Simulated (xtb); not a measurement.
xtb 6.7.1, GFN2-xTB: Co(hfac)(nacnac)(OH2)2, charge 0, multiplicity 4, 43 atoms. The geometry is a generated start, not checked to be a minimum at this level.

```
Quantity                                                                                                        Value
------------------------  -------------------------------------------------------------------------------------------
method                                                                                                       GFN2-xTB
--acc                                                                                                     1 (default)
--etemp (K)                                                                                             300 (default)
detailed input (--input)  none: ANC optimiser, Lindh (1995) Hessian, microcycle=20, maxdispl=1.0, hlow=0.01 (default)
basis functions                                                                                                   124
valence electrons                                                                                                 151
```

Charge 0 and multiplicity 4 are set for this test and not shown to be the ground state. GFN-xTB has no spin term: --uhf 3 sets the occupations alone.

The structure is relaxed from this start with --opt LEVEL for the levels crude, sloppy, loose, lax, normal, tight, vtight, extreme, once each. Up to the end of the extreme run atoms move by at most 1.1 Å along an axis.

Task: Choose the cheapest level whose final energy lies within 20 meV of that of extreme.

Result: lax: 39 cycles against 83, ending 6.6 meV above.

```
level    cycles  energy above the extreme run (meV)  gradient norm (eV/Å)
-------  ------  ----------------------------------  --------------------
crude         1                                  95                  0.18
sloppy        1                                  95                  0.18
loose         1                                  95                  0.18
lax          39                                 6.6                  0.10
normal       55                                0.57                 0.038
tight        61                                0.25                 0.017
vtight       80                          under 0.01                0.0077
extreme      83                                   —                0.0024
```
